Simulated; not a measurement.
Structure of amorphous Al48O80 on silicon (111) (periodic cell): The frame is taken from a snapshot of dynamics held at 300 K (mean kinetic temperature of the stretch 324 K), run with the CHGNet potential and a short-range wall. O atoms were pushed apart under 1.9 Å during the dynamics, to hinder bonds among them. The film was packed at a set density and make-up, and crystal atoms are held in the hot stages. The stretch lasted under a few ps.

```yaml
crystal:
  lattice:
    - [7.73575, 0.00000, 0.00000]
    - [0.00000, 13.39871, 0.00000]
    - [0.00000, 0.00000, 25.99785]
  atoms:
    - { symbol: Si, position: [0.21386, 0.08100, 0.97693] }
    - { symbol: Si, position: [0.01201, 0.33254, 0.00594] }
    - { symbol: Si, position: [0.30360, 0.52971, 0.01586] }
    - { symbol: Si, position: [0.03259, 0.75012, 0.99669] }
    - { symbol: Si, position: [0.74692, 0.04600, 0.97623] }
    - { symbol: Si, position: [0.49737, 0.29760, 0.00867] }
    - { symbol: Si, position: [0.78939, 0.55282, 0.01585] }
    - { symbol: Si, position: [0.51638, 0.78348, 0.00257] }
    - { symbol: Si, position: [0.00329, 0.90961, 0.01563] }
    - { symbol: Si, position: [0.22959, 0.22971, 0.03712] }
    - { symbol: Si, position: [0.04206, 0.47772, 0.04729] }
    - { symbol: Si, position: [0.28113, 0.69841, 0.03874] }
    - { symbol: Si, position: [0.51963, 0.00059, 0.05085] }
    - { symbol: Si, position: [0.76912, 0.27814, 0.04815] }
    - { symbol: Si, position: [0.56779, 0.44694, 0.05047] }
    - { symbol: Si, position: [0.78419, 0.70725, 0.04041] }
    - { symbol: Si, position: [0.00000, 0.00000, 0.13301] }
    - { symbol: Si, position: [0.25000, 0.25000, 0.13301] }
    - { symbol: Si, position: [0.00000, 0.50000, 0.13301] }
    - { symbol: Si, position: [0.25000, 0.75000, 0.13301] }
    - { symbol: Si, position: [0.50000, 0.00000, 0.13301] }
    - { symbol: Si, position: [0.75000, 0.25000, 0.13301] }
    - { symbol: Si, position: [0.50000, 0.50000, 0.13301] }
    - { symbol: Si, position: [0.75000, 0.75000, 0.13301] }
    - { symbol: Si, position: [0.00000, 0.16666, 0.16338] }
    - { symbol: Si, position: [0.25000, 0.41667, 0.16338] }
    - { symbol: Si, position: [0.00000, 0.66667, 0.16338] }
    - { symbol: Si, position: [0.25000, 0.91666, 0.16338] }
    - { symbol: Si, position: [0.50000, 0.16666, 0.16338] }
    - { symbol: Si, position: [0.75000, 0.41667, 0.16338] }
    - { symbol: Si, position: [0.50000, 0.66667, 0.16338] }
    - { symbol: Si, position: [0.75000, 0.91666, 0.16338] }
    - { symbol: Si, position: [0.00000, 0.16666, 0.25449] }
    - { symbol: Si, position: [0.25000, 0.41667, 0.25449] }
    - { symbol: Si, position: [0.00000, 0.66667, 0.25449] }
    - { symbol: Si, position: [0.25000, 0.91666, 0.25449] }
    - { symbol: Si, position: [0.50000, 0.16666, 0.25449] }
    - { symbol: Si, position: [0.75000, 0.41667, 0.25449] }
    - { symbol: Si, position: [0.50000, 0.66667, 0.25449] }
    - { symbol: Si, position: [0.75000, 0.91666, 0.25449] }
    - { symbol: Si, position: [0.25000, 0.08334, 0.28486] }
    - { symbol: Si, position: [0.00000, 0.33333, 0.28486] }
    - { symbol: Si, position: [0.25000, 0.58333, 0.28486] }
    - { symbol: Si, position: [0.00000, 0.83333, 0.28486] }
    - { symbol: Si, position: [0.75000, 0.08334, 0.28486] }
    - { symbol: Si, position: [0.50000, 0.33333, 0.28486] }
    - { symbol: Si, position: [0.75000, 0.58333, 0.28486] }
    - { symbol: Si, position: [0.50000, 0.83333, 0.28486] }
    - { symbol: Si, position: [0.26551, 0.08514, 0.38066] }
    - { symbol: Si, position: [0.00034, 0.32520, 0.37138] }
    - { symbol: Si, position: [0.25317, 0.57824, 0.37467] }
    - { symbol: Si, position: [0.02566, 0.83858, 0.37355] }
    - { symbol: Si, position: [0.75743, 0.08466, 0.37336] }
    - { symbol: Si, position: [0.51179, 0.33162, 0.37302] }
    - { symbol: Si, position: [0.77686, 0.59253, 0.37955] }
    - { symbol: Si, position: [0.52006, 0.82412, 0.37497] }
    - { symbol: Si, position: [0.00052, 0.01049, 0.41366] }
    - { symbol: Si, position: [0.25635, 0.26181, 0.40341] }
    - { symbol: Si, position: [0.01208, 0.49352, 0.40629] }
    - { symbol: Si, position: [0.25982, 0.74289, 0.39314] }
    - { symbol: Si, position: [0.53798, 0.99144, 0.40751] }
    - { symbol: Si, position: [0.76028, 0.25178, 0.40380] }
    - { symbol: Si, position: [0.51741, 0.49928, 0.40500] }
    - { symbol: Si, position: [0.78419, 0.75189, 0.40296] }
    - { symbol: Al, position: [0.19671, 0.45351, 0.69433] }
    - { symbol: Al, position: [0.44970, 0.07973, 0.81198] }
    - { symbol: Al, position: [0.34657, 0.93055, 0.55800] }
    - { symbol: Al, position: [0.66824, 0.76611, 0.67481] }
    - { symbol: Al, position: [0.46704, 0.38856, 0.50624] }
    - { symbol: Al, position: [0.58746, 0.65165, 0.57525] }
    - { symbol: Al, position: [0.43279, 0.96977, 0.90805] }
    - { symbol: Al, position: [0.96648, 0.35709, 0.87993] }
    - { symbol: Al, position: [0.28194, 0.83761, 0.82169] }
    - { symbol: Al, position: [0.81362, 0.96430, 0.51043] }
    - { symbol: Al, position: [0.34137, 0.88037, 0.69111] }
    - { symbol: Al, position: [0.88940, 0.80310, 0.83635] }
    - { symbol: Al, position: [0.04962, 0.43397, 0.79135] }
    - { symbol: Al, position: [0.73015, 0.80636, 0.94182] }
    - { symbol: Al, position: [0.82449, 0.58498, 0.88262] }
    - { symbol: Al, position: [0.05792, 0.84872, 0.63004] }
    - { symbol: Al, position: [0.20585, 0.65209, 0.93500] }
    - { symbol: Al, position: [0.56621, 0.32008, 0.62070] }
    - { symbol: Al, position: [0.91528, 0.75050, 0.53776] }
    - { symbol: Al, position: [0.72543, 0.90644, 0.60711] }
    - { symbol: Al, position: [0.20323, 0.05804, 0.73191] }
    - { symbol: Al, position: [0.58889, 0.04958, 0.69398] }
    - { symbol: Al, position: [0.57021, 0.83865, 0.49376] }
    - { symbol: Al, position: [0.32765, 0.63024, 0.65820] }
    - { symbol: Al, position: [0.56047, 0.90075, 0.78029] }
    - { symbol: Al, position: [0.27528, 0.45794, 0.58345] }
    - { symbol: Al, position: [0.75933, 0.28111, 0.72956] }
    - { symbol: Al, position: [0.18443, 0.23211, 0.64180] }
    - { symbol: Al, position: [0.08724, 0.24313, 0.76818] }
    - { symbol: Al, position: [0.03172, 0.98692, 0.89919] }
    - { symbol: Al, position: [0.98371, 0.55622, 0.52293] }
    - { symbol: Al, position: [0.72004, 0.21571, 0.52187] }
    - { symbol: Al, position: [0.34829, 0.40513, 0.91829] }
    - { symbol: Al, position: [0.94193, 0.86661, 0.73051] }
    - { symbol: Al, position: [0.07816, 0.32655, 0.47760] }
    - { symbol: Al, position: [0.52138, 0.67205, 0.84787] }
    - { symbol: Al, position: [0.63370, 0.49408, 0.69059] }
    - { symbol: Al, position: [0.83240, 0.61537, 0.76291] }
    - { symbol: Al, position: [0.85128, 0.05851, 0.78207] }
    - { symbol: Al, position: [0.60579, 0.30041, 0.84576] }
    - { symbol: Al, position: [0.47334, 0.45857, 0.79171] }
    - { symbol: Al, position: [0.06072, 0.09151, 0.53899] }
    - { symbol: Al, position: [0.29284, 0.72569, 0.48944] }
    - { symbol: Al, position: [0.34314, 0.18416, 0.54214] }
    - { symbol: Al, position: [0.95471, 0.60496, 0.62494] }
    - { symbol: Al, position: [0.79854, 0.14237, 0.62146] }
    - { symbol: Al, position: [0.76442, 0.13977, 0.89040] }
    - { symbol: Al, position: [0.17492, 0.63467, 0.83066] }
    - { symbol: O, position: [0.74237, 0.25470, 0.58793] }
    - { symbol: O, position: [0.81451, 0.89011, 0.78917] }
    - { symbol: O, position: [0.31569, 0.85507, 0.50755] }
    - { symbol: O, position: [0.48246, 0.32277, 0.94763] }
    - { symbol: O, position: [0.49615, 0.40905, 0.57828] }
    - { symbol: O, position: [0.31289, 0.70938, 0.87676] }
    - { symbol: O, position: [0.14445, 0.21259, 0.51910] }
    - { symbol: O, position: [0.26469, 0.08042, 0.91668] }
    - { symbol: O, position: [0.97857, 0.47763, 0.47011] }
    - { symbol: O, position: [0.64809, 0.65868, 0.90678] }
    - { symbol: O, position: [0.00722, 0.01273, 0.48157] }
    - { symbol: O, position: [0.73337, 0.57306, 0.64016] }
    - { symbol: O, position: [0.84742, 0.88025, 0.66383] }
    - { symbol: O, position: [0.87958, 0.18843, 0.76813] }
    - { symbol: O, position: [0.66392, 0.76698, 0.60746] }
    - { symbol: O, position: [0.85277, 0.46231, 0.85371] }
    - { symbol: O, position: [0.44636, 0.72676, 0.68385] }
    - { symbol: O, position: [0.41097, 0.50533, 0.67686] }
    - { symbol: O, position: [0.24025, 0.40929, 0.51736] }
    - { symbol: O, position: [0.09126, 0.32071, 0.82724] }
    - { symbol: O, position: [0.04590, 0.61135, 0.89063] }
    - { symbol: O, position: [0.83381, 0.72237, 0.72199] }
    - { symbol: O, position: [0.37860, 0.59794, 0.59225] }
    - { symbol: O, position: [0.09868, 0.96753, 0.96681] }
    - { symbol: O, position: [0.51728, 0.87765, 0.04127] }
    - { symbol: O, position: [0.62624, 0.04415, 0.76192] }
    - { symbol: O, position: [0.92502, 0.90162, 0.57144] }
    - { symbol: O, position: [0.80862, 0.82809, 0.49136] }
    - { symbol: O, position: [0.48810, 0.78307, 0.80737] }
    - { symbol: O, position: [0.81509, 0.08757, 0.54320] }
    - { symbol: O, position: [0.03909, 0.15884, 0.60782] }
    - { symbol: O, position: [0.52038, 0.70675, 0.51349] }
    - { symbol: O, position: [0.31352, 0.53186, 0.94741] }
    - { symbol: O, position: [0.01612, 0.72344, 0.60865] }
    - { symbol: O, position: [0.04388, 0.56695, 0.78406] }
    - { symbol: O, position: [0.55748, 0.48030, 0.46753] }
    - { symbol: O, position: [0.32094, 0.92287, 0.76842] }
    - { symbol: O, position: [0.08961, 0.75779, 0.80799] }
    - { symbol: O, position: [0.27576, 0.88804, 0.62114] }
    - { symbol: O, position: [0.26319, 0.41476, 0.75622] }
    - { symbol: O, position: [0.61683, 0.97580, 0.46772] }
    - { symbol: O, position: [0.57551, 0.92385, 0.55510] }
    - { symbol: O, position: [0.47365, 0.41190, 0.85781] }
    - { symbol: O, position: [0.61272, 0.33947, 0.77926] }
    - { symbol: O, position: [0.36478, 0.03645, 0.68308] }
    - { symbol: O, position: [0.84876, 0.28667, 0.48166] }
    - { symbol: O, position: [0.80267, 0.62945, 0.54400] }
    - { symbol: O, position: [0.69117, 0.07693, 0.03410] }
    - { symbol: O, position: [0.06225, 0.51967, 0.58093] }
    - { symbol: O, position: [0.67899, 0.17883, 0.68063] }
    - { symbol: O, position: [0.38620, 0.03738, 0.00645] }
    - { symbol: O, position: [0.39120, 0.22631, 0.60867] }
    - { symbol: O, position: [0.17515, 0.37165, 0.63841] }
    - { symbol: O, position: [0.12918, 0.83354, 0.69841] }
    - { symbol: O, position: [0.57365, 0.88776, 0.70502] }
    - { symbol: O, position: [0.49836, 0.84344, 0.94271] }
    - { symbol: O, position: [0.02848, 0.97570, 0.06679] }
    - { symbol: O, position: [0.11698, 0.57436, 0.67617] }
    - { symbol: O, position: [0.15670, 0.19255, 0.70705] }
    - { symbol: O, position: [0.50351, 0.24677, 0.50746] }
    - { symbol: O, position: [0.51899, 0.97036, 0.84572] }
    - { symbol: O, position: [0.89336, 0.11295, 0.94617] }
    - { symbol: O, position: [0.09064, 0.68266, 0.51082] }
    - { symbol: O, position: [0.90489, 0.06098, 0.85171] }
    - { symbol: O, position: [0.67618, 0.36670, 0.67540] }
    - { symbol: O, position: [0.61665, 0.04997, 0.92830] }
    - { symbol: O, position: [0.99360, 0.00403, 0.73795] }
    - { symbol: O, position: [0.79080, 0.92650, 0.98598] }
    - { symbol: O, position: [0.13531, 0.37768, 0.91719] }
    - { symbol: O, position: [0.56423, 0.17085, 0.84989] }
    - { symbol: O, position: [0.21346, 0.91091, 0.87346] }
    - { symbol: O, position: [0.86327, 0.86681, 0.89618] }
    - { symbol: O, position: [0.68105, 0.02947, 0.63099] }
    - { symbol: O, position: [0.28705, 0.05072, 0.54995] }
    - { symbol: O, position: [0.79603, 0.27607, 0.88647] }
    - { symbol: O, position: [0.79205, 0.67696, 0.82416] }
    - { symbol: O, position: [0.25454, 0.12682, 0.78983] }
    - { symbol: O, position: [0.66156, 0.53101, 0.75338] }
    - { symbol: O, position: [0.95194, 0.36334, 0.73853] }
    - { symbol: O, position: [0.38202, 0.58013, 0.80965] }
```

Method: PBE, scalar-relativistic without spin-orbit coupling (plane waves to 420 eV, PAW). Sampling: a 2×1×1 Γ-centred mesh; Fermi-Dirac width 0.05 eV; no spin polarisation.

Question: What static pressure (without the ions' kinetic part) does the frame have on this sampling and cutoff?

Answer: 1.77 GPa

Question: Give the forces on the atoms.

Answer: 
| atom | Fx | Fy | Fz |
|---|---|---|---|
| Si1 | 0.37 | 1.35 | 1.98 |
| Si2 | -0.43 | -0.76 | -0.50 |
| Si3 | 1.20 | 0.13 | 0.19 |
| Si4 | -0.14 | -0.77 | 0.05 |
| Si5 | 0.57 | 0.11 | 0.67 |
| Si6 | 0.08 | -0.74 | 0.80 |
| Si7 | 0.01 | -2.10 | -1.45 |
| Si8 | -1.53 | -0.97 | 1.33 |
| Si9 | -1.34 | -0.74 | 0.07 |
| Si10 | -0.53 | 0.13 | 0.12 |
| Si11 | -0.76 | 0.43 | -0.11 |
| Si12 | 0.54 | 0.19 | 0.64 |
| Si13 | 0.13 | -0.65 | -1.29 |
| Si14 | -0.49 | 0.33 | -0.95 |
| Si15 | -0.37 | 1.60 | -0.37 |
| Si16 | -1.13 | 1.20 | 0.79 |
| Si17 | 0.31 | -0.64 | -0.38 |
| Si18 | -0.01 | -0.65 | -0.66 |
| Si19 | 0.35 | -0.18 | 0.74 |
| Si20 | 0.30 | -0.54 | -0.43 |
| Si21 | -0.45 | 0.58 | 2.89 |
| Si22 | -0.34 | -0.15 | 1.06 |
| Si23 | -0.02 | -0.55 | 0.45 |
| Si24 | 0.13 | -0.04 | -0.47 |
| Si25 | 0.14 | 0.16 | -0.36 |
| Si26 | -0.03 | 0.13 | 0.11 |
| Si27 | 0.12 | 0.04 | 0.00 |
| Si28 | -0.01 | 0.08 | -0.17 |
| Si29 | 0.01 | -0.04 | 0.16 |
| Si30 | -0.01 | 0.08 | 0.37 |
| Si31 | -0.07 | 0.10 | -0.24 |
| Si32 | 0.12 | -0.12 | -0.30 |
| Si33 | -0.13 | -0.07 | 0.16 |
| Si34 | 0.06 | -0.11 | -0.05 |
| Si35 | -0.09 | -0.05 | 0.08 |
| Si36 | 0.03 | -0.04 | 0.06 |
| Si37 | -0.03 | 0.06 | 0.09 |
| Si38 | 0.17 | -0.05 | -0.09 |
| Si39 | 0.14 | -0.05 | 0.22 |
| Si40 | -0.02 | -0.04 | 0.01 |
| Si41 | 0.19 | -0.13 | 0.57 |
| Si42 | -0.33 | 0.21 | -1.16 |
| Si43 | -0.08 | -0.48 | -0.40 |
| Si44 | 0.02 | 0.20 | -0.47 |
| Si45 | 0.23 | 0.04 | -0.65 |
| Si46 | 0.22 | -0.13 | -0.62 |
| Si47 | 0.26 | 0.00 | 0.48 |
| Si48 | 0.17 | 0.14 | -0.30 |
| Si49 | -0.08 | 0.04 | 0.52 |
| Si50 | 0.64 | 0.97 | -0.17 |
| Si51 | 0.79 | -0.75 | 0.17 |
| Si52 | -0.86 | 0.96 | 0.78 |
| Si53 | 0.37 | 0.50 | 0.63 |
| Si54 | 0.03 | 0.87 | 0.33 |
| Si55 | -1.02 | -1.42 | -1.10 |
| Si56 | 0.48 | 0.21 | -0.12 |
| Si57 | 1.69 | -0.53 | -0.86 |
| Si58 | -0.06 | -0.60 | 0.27 |
| Si59 | -0.89 | -0.03 | -1.01 |
| Si60 | 0.83 | 0.21 | 1.62 |
| Si61 | -0.93 | 0.05 | -0.80 |
| Si62 | -0.38 | -0.46 | 0.27 |
| Si63 | 0.86 | 0.25 | -0.52 |
| Si64 | -0.77 | 0.74 | -0.19 |
| Al65 | 0.59 | -0.78 | -0.66 |
| Al66 | 0.75 | 1.16 | 1.06 |
| Al67 | 0.91 | -0.13 | 2.34 |
| Al68 | 0.22 | -0.18 | 2.17 |
| Al69 | -0.23 | -0.28 | 0.35 |
| Al70 | 0.53 | 0.00 | -0.83 |
| Al71 | -1.24 | -0.47 | 0.37 |
| Al72 | -0.82 | 0.10 | 0.64 |
| Al73 | -1.21 | -0.85 | 0.92 |
| Al74 | -0.88 | -0.31 | -0.14 |
| Al75 | 0.74 | -0.23 | -0.18 |
| Al76 | 0.19 | -0.99 | -0.27 |
| Al77 | -0.41 | -0.42 | -0.43 |
| Al78 | 1.31 | -0.61 | -0.41 |
| Al79 | 0.58 | -0.68 | 0.62 |
| Al80 | -0.87 | -0.80 | 0.48 |
| Al81 | 0.40 | 0.20 | -0.88 |
| Al82 | 1.09 | -2.09 | 0.06 |
| Al83 | 0.07 | 0.15 | 1.05 |
| Al84 | -0.96 | 0.27 | 0.03 |
| Al85 | 0.50 | 1.17 | -0.59 |
| Al86 | -0.19 | 0.50 | -2.02 |
| Al87 | -0.45 | -0.42 | 0.14 |
| Al88 | -0.07 | -1.30 | -0.05 |
| Al89 | 1.20 | -0.28 | -0.24 |
| Al90 | -0.84 | 0.40 | 0.61 |
| Al91 | -1.10 | 0.93 | -0.49 |
| Al92 | 0.44 | 0.95 | 0.73 |
| Al93 | 0.91 | 0.62 | 0.44 |
| Al94 | 0.82 | -0.67 | -1.21 |
| Al95 | -0.11 | 1.45 | -1.43 |
| Al96 | 1.45 | -0.49 | 0.81 |
| Al97 | -0.32 | 1.47 | -1.13 |
| Al98 | -0.87 | -0.56 | -0.87 |
| Al99 | 0.60 | -0.18 | 1.41 |
| Al100 | -0.66 | 0.95 | -0.09 |
| Al101 | -0.01 | -0.17 | -2.96 |
| Al102 | 1.00 | 1.58 | 0.67 |
| Al103 | 0.30 | 0.35 | 1.47 |
| Al104 | 0.38 | 0.95 | 0.12 |
| Al105 | -0.46 | -0.48 | -0.43 |
| Al106 | -0.51 | 1.25 | 0.31 |
| Al107 | 0.39 | 0.32 | -0.56 |
| Al108 | 1.14 | -0.51 | 1.65 |
| Al109 | -0.21 | -1.62 | 0.89 |
| Al110 | 0.67 | 0.36 | -0.52 |
| Al111 | -0.92 | 0.96 | -1.01 |
| Al112 | -0.31 | 0.38 | -0.03 |
| O113 | -1.04 | 0.15 | -0.49 |
| O114 | -0.85 | -0.40 | -0.18 |
| O115 | -0.09 | -1.04 | -1.53 |
| O116 | 0.70 | -0.49 | 0.00 |
| O117 | -0.21 | 0.97 | -1.69 |
| O118 | -0.05 | -0.68 | 0.78 |
| O119 | -1.23 | 0.24 | -0.87 |
| O120 | 0.24 | -0.58 | -1.28 |
| O121 | 0.28 | -0.63 | -0.01 |
| O122 | 0.12 | 0.42 | -0.29 |
| O123 | 0.24 | -0.24 | -1.19 |
| O124 | 0.09 | 0.17 | 0.90 |
| O125 | 1.13 | -0.97 | 0.72 |
| O126 | -0.79 | -0.63 | 0.45 |
| O127 | -0.11 | 0.14 | -0.46 |
| O128 | 0.25 | 0.36 | -0.39 |
| O129 | -0.64 | 0.07 | 0.08 |
| O130 | 0.04 | 0.29 | 0.67 |
| O131 | 0.34 | -0.64 | 0.16 |
| O132 | 0.18 | -0.57 | -1.94 |
| O133 | 0.04 | 0.13 | -0.83 |
| O134 | -0.89 | 0.36 | -0.51 |
| O135 | 0.19 | 0.19 | -0.08 |
| O136 | 0.67 | 1.17 | 0.70 |
| O137 | 0.12 | 2.13 | 1.26 |
| O138 | -0.63 | 0.04 | 0.83 |
| O139 | 1.15 | -0.03 | -0.42 |
| O140 | -0.27 | 0.35 | 0.90 |
| O141 | 0.87 | 0.06 | -0.02 |
| O142 | -0.24 | 1.34 | -0.21 |
| O143 | -1.54 | -1.72 | 0.29 |
| O144 | -1.48 | 0.58 | -0.31 |
| O145 | 0.55 | 0.08 | 0.70 |
| O146 | 0.32 | 1.76 | -0.75 |
| O147 | -0.86 | -0.63 | -0.57 |
| O148 | -0.60 | -0.59 | 0.68 |
| O149 | -0.02 | 0.87 | -1.03 |
| O150 | 0.49 | 1.47 | 0.04 |
| O151 | 0.18 | 0.05 | -1.34 |
| O152 | 0.61 | 0.42 | 0.88 |
| O153 | -0.18 | -0.42 | -0.06 |
| O154 | 1.15 | -0.68 | -0.23 |
| O155 | -0.32 | -0.77 | 0.38 |
| O156 | -0.10 | -0.65 | -0.10 |
| O157 | -1.16 | -0.95 | 1.45 |
| O158 | 0.22 | 0.03 | -0.87 |
| O159 | -0.19 | -0.29 | 0.46 |
| O160 | -0.51 | -0.60 | 0.11 |
| O161 | -0.14 | -0.37 | 0.56 |
| O162 | 0.77 | 0.30 | 1.60 |
| O163 | -0.19 | -0.60 | -0.24 |
| O164 | -0.44 | -0.20 | -0.14 |
| O165 | 0.72 | -0.06 | 0.40 |
| O166 | 0.81 | -0.23 | -0.14 |
| O167 | -0.25 | 0.28 | 0.73 |
| O168 | 0.36 | 1.06 | -0.70 |
| O169 | -0.27 | 0.49 | 0.37 |
| O170 | -0.76 | 0.73 | -0.36 |
| O171 | 0.18 | 0.21 | -0.53 |
| O172 | 0.37 | 0.49 | -0.33 |
| O173 | 0.08 | -0.14 | -1.41 |
| O174 | 0.99 | -0.59 | 0.93 |
| O175 | 0.16 | -1.02 | -0.32 |
| O176 | -0.01 | -0.33 | -0.52 |
| O177 | -0.50 | 0.43 | 0.49 |
| O178 | -1.16 | -0.01 | -0.37 |
| O179 | 0.63 | -0.27 | -0.46 |
| O180 | 1.48 | 0.04 | 0.59 |
| O181 | 0.89 | 0.11 | 1.27 |
| O182 | 0.03 | -0.43 | -0.56 |
| O183 | -0.56 | 1.08 | 0.75 |
| O184 | 0.59 | -0.08 | -1.62 |
| O185 | 0.32 | -0.31 | 0.37 |
| O186 | -1.00 | 2.41 | -0.54 |
| O187 | -1.25 | -1.39 | -0.37 |
| O188 | -1.14 | -0.24 | 0.23 |
| O189 | -0.25 | 0.03 | -0.08 |
| O190 | 0.13 | 0.01 | 0.63 |
| O191 | 0.71 | 0.19 | -0.22 |
| O192 | 0.87 | 0.32 | 0.74 |
(forces in eV/Å)
